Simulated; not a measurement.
Consider Cr in the bcc (W type) structure (space group Im-3m, No. 229; non-magnetic).

```yaml
crystal:
  lattice:
    - [-1.41545, 1.41545, 1.41545]
    - [1.41545, -1.41545, 1.41545]
    - [1.41545, 1.41545, -1.41545]
  atoms:
    - { symbol: Cr, position: [0.00000, 0.00000, 0.00000] }
```

Calculations: r2SCAN (PAW; 500 eV plane waves; spin-orbit coupling left out), earlier PAW set.

One change was made to it. Results:

| quantity | base | after |
|---|---|---|
| density | 7.61 g/cm³ | 10.26 g/cm³ |
| shortest interatomic distance | 2.452 Å | 2.830 Å |

Which of these changes matches the shifts?
(A) Cr → Sn
(B) Cr → Sc
(C) Cr → Ag

C, Cr → Ag. For comparison, the density in the other runs: Cr → Sc gives 2.97 g/cm³; Cr → Sn gives 7.34 g/cm³.

Whether these cells are dynamically stable was not tested. Sc is hcp at room temperature and takes the bcc form only at high temperature, shortly below melting. For Ag and Sn in this form, whether it has been made was not checked. Starting moments died away, wholly or in part, for the base; another magnetic solution may exist. All final runs are without spin polarisation. Sc has a high density of states at the Fermi level and may be magnetic at this level. Real Cr is antiferromagnetic at low temperature and ambient pressure, an order that this cell doesn't hold. This is not the structure that Ag has at room temperature and ambient pressure. This is not the structure that Sn has at room temperature and ambient pressure.
